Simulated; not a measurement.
A calculation on Zn3N2 (Ia-3, No. 206; structure not from a measured cell) returned lattice constant a 9.687 Å, formation enthalpy 0.035 eV/atom.

For reference: formation enthalpy -0.047 eV/atom (measured, 298 K, not corrected to a static lattice; as tabulated in Friedrich and Curtarolo (2024), arXiv:2310.18187).

Problem. Which level of theory produced these numbers?
(A) LDA
(B) PBE-D3(BJ)
(C) PBEsol
(D) PBE

Solution. C, PBEsol

The others give: LDA 9.576 Å, -0.102 eV/atom; PBE-D3(BJ) 9.736 Å, 0.083 eV/atom; PBE 9.837 Å, 0.132 eV/atom.

Unless a cell is named, each level is at its own relaxed cell.

Caveats: the relaxation could not lower the start's symmetry, so the cell can be a saddle point above a distorted one (LDA, PBE-D3(BJ), PBE, PBEsol). A second code gives formation enthalpies about 0.08 eV per N atom lower, so the small positive value at PBEsol does not settle the sign at that level. The program's density-functional and Hartree–Fock values are scalar-relativistic unless marked +SOC, with PAW data made under PBE.
